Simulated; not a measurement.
Consider Ge$_{2}$Sb$_{2}$Te$_{5}$ (space group P-3m1, No. 164; a = 4.293 Å, c = 17.634 Å). Axes: x lies along a and z along c of the hexagonal cell.

(Cell as relaxed with PBE.)

Levels (PAW): PBE (420 eV, without spin-orbit coupling); PBEsol (420 eV, no spin-orbit coupling).

Each level relaxes its own structure.

```
base                      PBE    PBEsol
-------------------  --------  --------
volume per atom      31.28 Å³  28.95 Å³
lattice parameter a   4.293 Å   4.223 Å
band gap              0.53 eV   0.14 eV
```

One thing is altered: biaxial strain −1.81 %, plane normal [001], relaxed out of plane (Cartesian); in-plane vectors clamped, the third vector and the atoms free.

| quantity | PBE | PBEsol |
|---|---|---|
| band gap | 0.54 eV | ? |
| pressure (mean of the normal stresses, compression positive) | 1.0 GPa | ? |
| volume per atom | 30.80 Å³ | ? |

### Question
Given the PBE results, estimate those of PBEsol.

### Answer

- band gap, PBEsol: zero
- pressure (mean of the normal stresses, compression positive), PBEsol: 1.0 GPa
- volume per atom, PBEsol: 28.41 Å³

They disagree on the band gap; PBE's volume per atom lies 2.39 Å³ above PBEsol's (8.4 %); the two agree on the pressure. Neither level is exact; PBEsol is the comparison here, not a measurement.

A case with no gap was solved on a k-mesh chosen for an insulator, which is coarse for it. Spin-orbit coupling, missing from the scalar runs, can matter with Sb and Te. Whether these cells are dynamically stable was not tested. The final runs are not spin-polarised. A zero or small gap of Ge2Sb2Te5 can be the functional's error rather than a property of the material.
